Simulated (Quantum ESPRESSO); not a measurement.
Quantum ESPRESSO run on a sheet of TiSe2 (3 atoms in the cell): self-consistent single point.

Method of the run: PBE, PseudoDojo standard norm-conserving (PBE) pseudopotentials (plane waves; Quantum ESPRESSO 7.5).

The change in words: vacuum of 4 angstrom (first run: 14 Å). Reference geometry:
```
TiSe2
1.0
    3.54334     0.00000     0.00000
   -1.77167     3.06862     0.00000
    0.00000     0.00000    16.94002
Ti Se
1 2
Direct
  0.00000   0.00000   0.50000
  0.33333   0.66667   0.58678
  0.66667   0.33333   0.41322
```

Reference input (self-consistent single point, DFT, PBE, plane waves, PseudoDojo standard norm-conserving (PBE) pseudopotentials): ecutwfc = 90 Ry; occupations = smearing; smearing = gauss; degauss = 0.0099958 Ry; potentials = {Ti: Ti.upf, Se: Se.upf}; K_POINTS = automatic 6 6 1 0 0 0; conv_thr = 1e-10 Ry; mixing_beta = 0.4. This run's input differs from it in these lines:

```diff
@@ -26,5 +26,5 @@
 ATOMIC_POSITIONS bohr
-Ti    0.0000000000    0.0000000000   16.0060020074
-Se    0.0000000000    3.8658991088   18.7839076798
-Se    3.3479668367    1.9329495544   13.2280963350
+Ti    0.0000000000    0.0000000000    6.5573581562
+Se    0.0000000000    3.8658991088    9.3352649066
+Se    3.3479668367    1.9329495544    3.7794514058
 K_POINTS automatic
@@ -34,3 +34,3 @@
   -1.7716677528     3.0686185621     0.0000000000
-   0.0000000000     0.0000000000    16.9400230000
+   0.0000000000     0.0000000000     6.9400090000
```

Output (repeated stretches shortened):

```
     Self-consistent Calculation

     iteration #  1     ecut=    90.00 Ry     beta= 0.40

---- Real-time Memory Report at c_bands before calling an iterative solver
            94 MiB given to the printing process from OS
            60 MiB allocation reported by mallinfo(arena+hblkhd)
------------------

     Threshold (ethr) on eigenvalues was too large:
     Diagonalizing with lowered threshold

---- Real-time Memory Report at c_bands before calling an iterative solver
           106 MiB given to the printing process from OS
            67 MiB allocation reported by mallinfo(arena+hblkhd)
------------------

   [... lines left out ...]

---- Real-time Memory Report at c_bands before calling an iterative solver
           131 MiB given to the printing process from OS
            99 MiB allocation reported by mallinfo(arena+hblkhd)
------------------

     total energy              =    -603.89553669 Ry
     estimated scf accuracy    <          2.9E-10 Ry

     iteration # 14     ecut=    90.00 Ry     beta= 0.40

---- Real-time Memory Report at c_bands before calling an iterative solver
           131 MiB given to the printing process from OS
            99 MiB allocation reported by mallinfo(arena+hblkhd)
------------------
     End of self-consistent calculation

     the Fermi energy is     8.0074 ev

!    total energy              =    -603.89553669 Ry
     estimated scf accuracy    <          3.7E-12 Ry
     smearing contrib. (-TS)   =      -0.00090743 Ry
     internal energy E=F+TS    =    -603.89462926 Ry

     convergence has been achieved in  14 iterations

     Forces acting on atoms (cartesian axes, Ry/au):

     atom    1 type  1   force =     0.00000000   -0.00000000    0.00000000
     atom    2 type  2   force =     0.00000000    0.00000000    0.03462703
     atom    3 type  2   force =     0.00000000   -0.00000000   -0.03462703

     Total force =     0.048970     Total SCF correction =     0.000011

          total   stress  (Ry/bohr**3)                   (kbar)     P=       36.96
   0.00021033  -0.00000000   0.00000000           30.94       -0.00        0.00
  -0.00000000   0.00021033   0.00000000           -0.00       30.94        0.00
   0.00000000   0.00000000   0.00033300            0.00        0.00       48.99

   JOB DONE.
```

The run converged in 14 iterations. Against the reference run the free energy goes up by 4.8 meV/atom and the largest force hardly changes (0.892 to 0.890 eV/Å). Both runs have a single k-point along the sheet's normal. With 4 Å of vacuum the periodic images can couple, and this mesh doesn't sample the resulting dispersion, so the small rise in energy isn't a converged interaction between sheets.

The starting cell was generated: these elements placed on a structure prototype, without a prior relaxation; it need not be a known phase or ordering of this composition. Its lattice was rescaled in the plane by a random factor within 2.5 % of one. Spin polarisation is off, so a magnetic state, if there is one, cannot be reached.
